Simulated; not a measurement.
# (Ga,Al)2O3 alloys, beta-gallia start, 80-atom cells

Cells and atoms relaxed. Order is of the mixed sites (0 random, negative unlike neighbours favoured); cells of high symmetry are ordered arrangements. Sheared cells and those that changed their type are left out. Ga and Al are mixed over the tetrahedral and octahedral sites as one sublattice. Al prefers the octahedral sites, so that arrangements with Al gathered there can lie lower in energy than these. Enthalpies are against end members in the beta-gallia type. The beta-gallia type need not be the stable form of Al2O3, so that mixing against the stable forms can cost more.

Method: PBE (plane waves to 420 eV, PAW). Spin–orbit coupling is left out; PBE gaps are too small against experiment.

| site fractions | space group | order in the first shell | volume (Å³/atom) | mixing enthalpy (meV a site of the first mixed sublattice) | PBE gap (eV) |
|---|---|---|---|---|---|
| Ga 0.250, Al 0.750 | P1 | 0.00 | 9.98 | 18 | 3.60 |
| Ga 0.500, Al 0.500 | P1 | 0.00 | 10.31 | 24 | 3.00 |
| Ga 0.750, Al 0.250 | P1 | 0.00 | 10.63 | 14 | 2.46 |
